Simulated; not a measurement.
Input:

```
CELL_PARAMETERS angstrom
      4.03995     0.00000     0.00000
     -2.01998     3.49870     0.00000
      0.00000     0.00000     6.65640
ATOMIC_POSITIONS crystal
  Ga 0.33333 0.66667 0.00042
  Ga 0.66667 0.33333 0.50042
  As 0.33333 0.66667 0.37458
  As 0.66667 0.33333 0.87458
```

All values below come from r2SCAN with spin-orbit coupling, rigid bands (plane waves, PAW). Condition of this run: hydrostatic pressure of -2.4 GPa (compression positive) (the target of the relaxation). How the cell was made: cell and atoms relaxed with PBEsol, then loaded as said.

Question: Predict the electron conductivity mass (n e² τ/σ) at 300 K, by direction if it differs.

Answer: 0.050 (x), 0.050 (y), 0.045 (z) mₑ.

Question: What conductivity effective mass do dilute holes have at 300 K?

Answer: 0.33 (x), 0.33 (y), 0.87 (z) mₑ.

Question: And the band gap?

Answer: 0.60 eV at this level; semilocal functionals usually fall short of the measured gap.

Rigid bands, one relaxation time for all states, no polarons. Geometry: cell and atoms relaxed with PBEsol.

GaAs under load (space group P6_3mc) is not the form stable at room temperature and pressure; it is a metastable, high-pressure, high- or low-temperature or hypothetical form.
